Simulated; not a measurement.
For HfO2 (Pca2₁, No. 29, 12 atoms in the cell; start mp-685097; a measured phase of this formula has another space group), PBEsol (plane waves, PAW) gives:

- cohesive energy = 8.16 eV/atom
- band gap = 4.34 eV

Task: What does r²SCAN (PAW) give for the same quantities?

Result: 
- cohesive energy: 7.80 eV/atom (decreases by 0.36 eV/atom)
- band gap: 4.94 eV (increases by 0.60 eV)

Changes are worked out from the printed values.

Unless a cell is named, each level is at its own relaxed cell (PBEsol 11.02, r²SCAN 11.13 Å³/atom).

Levels without +SOC leave out spin–orbit coupling, which shifts energies and cells of such heavy elements.

Levels without +SOC have no spin–orbit coupling; where heavier elements are present it shifts gaps, mostly down, and can invert bands. Density-functional gaps are differences of (generalised) Kohn–Sham levels.

Caveats: the relaxation could not lower the start's symmetry, so the cell can be a saddle point above a distorted one (PBEsol, r²SCAN). The program's density-functional and Hartree–Fock values are scalar-relativistic unless marked +SOC, with PAW data made under PBE.

A start named mp-… is a Materials Project structure, which need not be a measured phase.

The program is a first-principles code.
